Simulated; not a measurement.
MgO2H2 (P-3m1, No. 164) was calculated with r²SCAN (plane waves, PAW).

Settings: plane-wave cutoff 500 eV, 18×18×10 k mesh (along the axes of the cell as run), Fermi–Dirac smearing 0.05 eV, scalar-relativistic PAW data made under PBE.

Cell (relaxed at this level):

```cif
data_H2MgO2
_chemical_formula_sum 'Mg1 H2 O2'
_space_group_name_H-M_alt 'P 1'
_space_group_IT_number 1
_cell_length_a 3.14442
_cell_length_b 3.14442
_cell_length_c 4.67731
_cell_angle_alpha 90.000
_cell_angle_beta 90.000
_cell_angle_gamma 120.000
loop_
_space_group_symop_operation_xyz
  'x, y, z'
loop_
_atom_site_label
_atom_site_type_symbol
_atom_site_fract_x
_atom_site_fract_y
_atom_site_fract_z
_atom_site_occupancy
Mg1 Mg 0.00000 0.00000 0.00000 1
H1 H 0.66667 0.33333 0.57308 1
H2 H 0.33333 0.66667 0.42692 1
O1 O 0.66667 0.33333 0.77832 1
O2 O 0.33333 0.66667 0.22168 1
```

Give the computed band gap.


- band gap: 5.19 eV (on the SCF k mesh)

Static lattice: no zero-point or thermal effects.
